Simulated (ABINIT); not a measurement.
Worked example: self-consistent single point of SrIn₂ (P6_3/mmc, 6 atoms in the cell) in ABINIT.

Computed with PBEsol, norm-conserving pseudopotentials (PseudoDojo nc-sr-04 PBEsol standard) (plane waves; ABINIT).

```yaml
crystal:
  lattice:
    - [5.04445, 0.00000, 0.00000]
    - [-2.52223, 4.36862, 0.00000]
    - [0.00000, 0.00000, 8.11531]
  atoms:
    - { symbol: Sr, position: [0.00000, 0.00000, 0.75000] }
    - { symbol: Sr, position: [0.00000, 0.00000, 0.25000] }
    - { symbol: In, position: [0.33333, 0.66667, 0.95349] }
    - { symbol: In, position: [0.66667, 0.33333, 0.04651] }
    - { symbol: In, position: [0.66667, 0.33333, 0.45349] }
    - { symbol: In, position: [0.33333, 0.66667, 0.54651] }
```

Reference input (self-consistent single point, DFT, PBEsol, plane waves, norm-conserving pseudopotentials (PseudoDojo nc-sr-04 PBEsol standard)): pseudos = [Sr.upf, In.upf]; ecut = 35 Ha; occopt = 7; tsmear = 0.1 eV; ngkpt = 4 4 3; nshiftk = 1; shiftk = 0 0 0; potentials = PseudoDojo nc-sr-04 PBEsol standard; nband = 46; kptopt = 1; nstep = 100; toldfe = 1e-09 Ha. This run's input differs from it in these lines:

```diff
@@ -22,3 +22,3 @@
 occopt 7
-tsmear 0.1 eV
+tsmear 0.025 eV
 nband 46
```

Log, with long lists cut:

```
--- !BeginCycle
solver: {iscf: 7, nstep: 100, nline: 4, wfoptalg: 0, }
tolerances: {toldfe: 1.00E-09, }
...

     iter   Etot(hartree)      deltaE(h)  residm     vres2
 ETOT  1  -329.78317012222    -3.298E+02 5.612E-01 2.314E+03
 ETOT  2  -333.34039614752    -3.557E+00 8.270E-02 2.492E+03
 ETOT  3  -333.64088469906    -3.005E-01 6.520E-03 4.901E+02
 ETOT  4  -333.67564697543    -3.476E-02 6.309E-03 1.907E+02
 ETOT  5  -333.69485195072    -1.920E-02 3.098E-03 2.859E+01
   [... 3 lines left out ...]
 ETOT  9  -333.69803080541    -2.967E-07 6.045E-04 1.250E-04
 ETOT 10  -333.69803082367    -1.826E-08 5.695E-04 2.080E-06
 ETOT 11  -333.69803082407    -4.004E-10 2.732E-04 2.238E-08
 ETOT 12  -333.69803082407     4.263E-12 4.199E-04 1.960E-10
 At SCF step   12, etot is converged :
  for the second time, diff in etot=  4.263E-12 < toldfe=  1.000E-09

 Cartesian components of stress tensor (hartree/bohr^3)
  sigma(1 1)=  4.02026769E-05  sigma(3 2)=  0.00000000E+00
  sigma(2 2)=  4.02026770E-05  sigma(3 1)=  0.00000000E+00
  sigma(3 3)=  7.10491515E-05  sigma(2 1)= -6.07603748E-15

 ----iterations are completed or convergence reached----

 reduced coordinates (array xred) for    6 atoms
       0.000000000000      0.000000000000      0.750000002187
       0.000000000000      0.000000000000      0.250000002187
       0.333333333333      0.666666666667      0.953490003077
       0.666666666667      0.333333333333      0.046510001297
       0.666666666667      0.333333333333      0.453490003077
       0.333333333333      0.666666666667      0.546510001297
   [... lines left out ...]
 Fermi (or HOMO) energy (eV) =   6.43732   Average Vxc (eV)=  -9.92451
   [... lines left out ...]
total_energy        : -3.33698030824068E+02
total_energy_eV     : -9.08038521007981E+03
band_energy         : -1.91543405752514E+01
...

-Cartesian components of stress tensor (GPa)         [Pressure= -1.4853E+00 GPa]
- sigma(1 1)=  1.18280339E+00  sigma(3 2)=  0.00000000E+00
- sigma(2 2)=  1.18280339E+00  sigma(3 1)=  0.00000000E+00
- sigma(3 3)=  2.09033785E+00  sigma(2 1)= -1.78763164E-10

 Calculation completed.
```

The run converged in 12 iterations. Against the reference run the free energy hardly moves (within 1 meV/atom), the pressure hardly changes (-1.43 to -1.49 GPa) and the largest force goes from 0.030 to 0.016 eV/Å. Both runs use the same 4×4×3 k-mesh, which is coarse for a metal at so narrow a smearing, so the changes in force and pressure may partly reflect k-point sampling and needn't hold on a denser mesh.

The starting cell comes from a database of computed structures (which also holds hypothetical and non-ambient phases and stackings), without a prior relaxation at this level.

Cost on one core of a shared machine: roughly 3 min.
